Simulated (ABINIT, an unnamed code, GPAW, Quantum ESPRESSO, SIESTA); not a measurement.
One structure in several programs: ZrTi2 (P6/mmm, 3 atoms in the cell)

Self-consistent single point.

```xyz
3
Lattice="4.7244 0.0000 0.0000 -2.3622 4.0915 0.0000 0.0000 0.0000 3.0034" Properties=species:S:1:pos:R:3 pbc="T T T"
Zr     0.0000     0.0000     0.0000
Ti     2.3622     1.3638     1.5017
Ti     0.0000     2.7276     1.5017
```

Shared settings, as the unnamed code writes them: kpoints.mp_grid.grid = 3 3 4; scf.occupations.method = fermi_dirac; scf.occupations.width = 0.1 eV. Potentials and cutoffs stand in the table.

| code | model | pressure (GPa) | cutoff |
|---|---|---|---|
| GPAW | LDA (Perdew-Wang 92), GPAW PAW datasets LDA (gpaw-data 1.0.1) | -8.02 | 850 eV |
| SIESTA | LDA PW92, numerical atomic orbitals TZP, PseudoDojo LDA standard norm-conserving potentials (rewritten from UPF to PSML) | -9.98 | grid 350 Ry |
| ABINIT | LDA (PW92), norm-conserving pseudopotentials (PseudoDojo nc-sr-04 LDA standard) | -7.95 | 42 Ha |
| unnamed code | LDA (PW92), PAW files made with PBE | -8.02 | 420 eV |
| Quantum ESPRESSO | LDA (PZ), GBRV 1.5 ultrasoft (LDA) pseudopotentials | -7.98 | 50 Ry |

On the unnamed code's run: spin polarisation is off.

The spread over the programs that give each value: pressure within 2.03 GPa.

SIESTA uses small atom-centred bases, whose incompleteness enters pressures, forces and empty levels differently from a plane-wave cutoff. The unnamed code's pressure is given at a fixed set of plane waves, as the other plane-wave codes print theirs. The same LDA comes in different parametrisations, which differ slightly. In the pressure, SIESTA (by 1.98) lies more than 1 GPa from the median of the plane-wave programs.

On the base mesh (8 8 11) the same programs gave: the unnamed code pressure -7.43 GPa; Quantum ESPRESSO pressure -7.39 GPa; ABINIT pressure -7.36 GPa; GPAW pressure -7.42 GPa; SIESTA pressure -9.42 GPa.

The values differ from the base mesh's, so the mesh still matters here: the table compares the programs at equal settings.

The starting cell comes from a database of computed structures (which also holds hypothetical and non-ambient phases and stackings), without a prior relaxation at this level.

Left out of this page: Elk and FLEUR (not drawn, or without a comparable value).

Keys are those of the unnamed code.
